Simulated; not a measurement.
Stackings of Ge, each relaxed in full; most need not occur in nature. Hexagonality is the share of layers with hexagonal neighbours. Left out are stackings that lost their coordination; one stacking stands for each hexagonality.

Values marked by level come from PBE (plane waves to 420 eV, PAW); HSE06 (plane waves to 420 eV, PAW). Geometries and values that name no level are of the first. No spin–orbit coupling; PBE gaps are too small against experiment. HSE06 ran on meshes of its own (6×6×6, 6×6×3); its edges and gaps are taken over the mesh and over extra points off it, mostly where PBE has its edges.

| polytype (h, c layers) | hexagonality (%) | energy over the cubic stacking (meV/atom) |
|---|---|---|
| 3C (c) | 0 | 0.0 |
| 8H (hccchccc) | 25.00 | 4.1 |
| 6H (hcchcc) | 33.30 | 5.5 |
| 5H (hccch) | 40.00 | 6.9 |
| 4H (hchc) | 50.00 | 8.4 |
| 7H (hccchhh) | 57.10 | 10.0 |
| 18R (hcchhh) | 66.70 | withheld |
| 8H (hchhhchh) | 75.00 | 13.1 |
| 2H (hh) | 100.0 | 17.7 |

### Question
Fit y = a + b x to the rows shown by least squares, with x the second column and y the third, and predict the withheld row.

### Answer
The fit gives a = -0.26 and b = 0.178, with a root-mean-square miss of 0.16 on the rows shown. At x = 66.70 it predicts 11.6; the run gives 11.6, a miss of 0.0.
